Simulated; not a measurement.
Band offset of PbTiO3/KNbO3 (001) on SrTiO3 by the potential line-up, from a (001) superlattice of 4 unit cells of PbTiO3 and 4 of KNbO3 (both in the cubic perovskite type), in-plane lattice that of SrTiO3; the first cation plane of KNbO3 is replaced by that of PbTiO3, so both interfaces are alike (PbO against NbO2); Pb in place of K brings one surplus electron per cell, which makes the superlattice metallic, and the line-up is that of this electron-doped junction and can shift with layer thickness and interface make-up; the cell holds Pb5O24Ti4Nb4K3 (PbTiO3 and KNbO3 held in this type, which need not be the stable form; untilted and non-polar, as the cell's symmetry holds it, where a distortion can lie lower). Offsets are the edge of KNbO3 less that of PbTiO3.

Levels used, each named beside its values: PBE (plane waves to 420 eV, PAW); HSE06 (plane waves to 420 eV, PAW). Geometries and values that name no level are of the first. No spin–orbit coupling; the runs are not spin-polarised; with elements this heavy it can move edges by tenths of an eV. Its k-point mesh 9×9×1, Fermi–Dirac width 0.05 eV. HSE06 ran on meshes of its own (5×5×5); its edges and gaps are taken over the mesh and over extra points off it, mostly where PBE has its edges.

```tsv
quantity (eV)	PbTiO3	KNbO3
valence edge over the bulk's mean potential (HSE06)	4.478	3.262
conduction edge over the same (HSE06)	7.194	6.087
```

In the superlattice the mean electrostatic potential energy in KNbO3 lies +0.357 eV against that in PbTiO3 (PBE).

**Question.** Work out the offsets and the type of alignment.

**Answer.** Valence: 3.262 − (4.478) + (+0.357) = -0.86 eV. Conduction: 6.087 − (7.194) + (+0.357) = -0.75 eV. The junction is type II (staggered).
